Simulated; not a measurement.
**Si, response to strain**

Consider Si (space group Ia-3, No. 206; a = 6.659 Å). Axes: x, y, z lie along the cube axes.

Strains are applied to the cell and any free atomic positions relax; under biaxial strain the out-of-plane vector relaxes too.

The values are results of an electronic-structure code, PBE, PAW, cutoff 420 eV, no spin-orbit coupling, not measurements.

Candidates:
(a) isotropic strain −3.80 %
(b) uniaxial strain ε_yy = +5.29 %
(c) biaxial strain +3.87 %, plane normal [001], relaxed out of plane
(d) isotropic strain +1.47 %

Notes on the quantities. energy relative to the base: free energy F.

Question: Order them by energy relative to the base, lowest first.

Answer: (d) isotropic strain +1.47 % (+8.9 meV/atom), (b) uniaxial strain ε_yy = +5.29 % (+26 meV/atom), (c) biaxial strain +3.87 %, plane normal [001], relaxed out of plane (+31 meV/atom), (a) isotropic strain −3.80 % (+72 meV/atom)

Whether these cells are dynamically stable was not tested. This is not the structure that Si has at room temperature and ambient pressure.
